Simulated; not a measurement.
A 72-atom cell of B on the N site in epsilon TaN, charge 0, off equilibrium (a step of a relaxation). These are PBE, PAW (plane waves to 420 eV) values and carry that method's errors. 4×4×4 Γ-centred k-points, no spin polarisation. The relaxation began from host sites. No random moves were made, so the site's symmetry is held.

```
72
Lattice="10.455 0.000 0.000 -5.227 9.054 0.000 0.000 0.000 8.764" Properties=species:S:1:pos:R:3 pbc="T T T"
Ta     0.057    -0.099     0.000
Ta     0.030     3.028     1.451
Ta     2.619     1.516     1.463
B     -1.011     1.751     0.000
N      2.108     0.001     0.000
N      1.643     2.790     0.000
Ta    -0.018     0.030     2.910
Ta     0.003     3.036     4.382
Ta     2.618     1.495     4.382
N     -1.043     1.806     2.933
N      2.038     0.000     2.913
N      1.607     2.747     2.940
Ta    -0.018     0.030     5.854
Ta     0.030     3.028     7.314
Ta     2.619     1.516     7.301
N     -1.043     1.806     5.832
N      2.038     0.000     5.851
N      1.607     2.747     5.824
Ta    -2.565     4.443     0.000
Ta    -2.621     7.534     1.461
Ta     0.001     6.054     1.467
N     -3.602     6.239     0.000
N     -0.516     4.559     0.000
N     -1.041     7.266     0.000
Ta    -2.616     4.532     2.927
Ta    -2.622     7.555     4.382
Ta    -0.005     6.042     4.382
N     -3.640     6.306     2.930
N     -0.567     4.542     2.923
N     -1.034     7.284     2.926
Ta    -2.616     4.532     5.837
Ta    -2.621     7.534     7.303
Ta     0.001     6.054     7.297
N     -3.640     6.306     5.834
N     -0.567     4.542     5.841
N     -1.034     7.284     5.838
Ta     5.181    -0.004     0.000
Ta     5.211     3.026     1.467
Ta     7.817     1.488     1.451
N      4.195     1.790     0.000
N      7.217    -0.028     0.000
N      6.764     2.726     0.000
Ta     5.226    -0.001     2.928
Ta     5.224     3.025     4.382
Ta     7.824     1.516     4.382
N      4.204     1.775     2.926
N      7.272    -0.018     2.940
N      6.804     2.762     2.923
Ta     5.226    -0.001     5.837
Ta     5.211     3.026     7.297
Ta     7.817     1.488     7.314
N      4.204     1.775     5.838
N      7.272    -0.018     5.824
N      6.804     2.762     5.841
Ta     2.640     4.565     0.000
Ta     2.605     7.543     1.463
Ta     5.241     6.037     1.461
N      1.580     6.316     0.000
N      4.682     4.534     0.000
N      4.173     7.229     0.000
Ta     2.615     4.527     2.928
Ta     2.623     7.534     4.382
Ta     5.223     6.048     4.382
N      1.588     6.300     2.926
N      4.664     4.537     2.926
N      4.208     7.289     2.913
Ta     2.615     4.527     5.837
Ta     2.605     7.543     7.301
Ta     5.241     6.037     7.303
N      1.588     6.300     5.838
N      4.664     4.537     5.838
N      4.208     7.289     5.851
```

Problem. Which atoms (counted from 1) feel the largest forces, and how much energy is released by the end of this relaxation?

Solution. 
```tsv
atom	Fx	Fy	Fz	size (eV/Å)
Ta1	-0.34	0.58	0.00	0.67
Ta19	-0.22	0.37	0.00	0.43
B4	-0.19	0.32	0.00	0.37
Ta55	-0.20	-0.32	0.00	0.37
Ta37	0.37	0.01	0.00	0.37
```
Relaxation lowers the energy by 0.10 eV.
